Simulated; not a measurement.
Data:

```xyz
2
Lattice="0.0298 1.8331 1.7890 1.8331 0.0298 1.7890 1.8629 1.8629 0.0000" Properties=species:S:1:pos:R:3 pbc="T T T"
B      0.0000     0.0000     0.0009
N      0.9314     0.9314     0.8936
```

Computed with r2SCAN, rigid bands (plane waves, PAW, scalar-relativistic). Condition of this run: uniaxial stress along [110] of -27 GPa (compression positive) (the target of the relaxation). Geometry: cell and atoms relaxed with PBEsol, then loaded as said.

Question: Predict the hole conductivity mass (n e² τ/σ) at 300 K, by direction if it differs.

Answer: 0.64 (x), 0.64 (y), 0.73 (z) mₑ.

Question: What conductivity effective mass do dilute electrons have at 300 K?

Answer: 0.30 (x), 0.30 (y), 0.85 (z) mₑ.

Question: And the band gap?

Answer: 4.49 eV at this level; semilocal functionals usually fall short of the measured gap.

Rigid bands, one relaxation time for all states, no polarons. Spin-orbit coupling is left out. Geometry: cell and atoms relaxed with PBEsol.
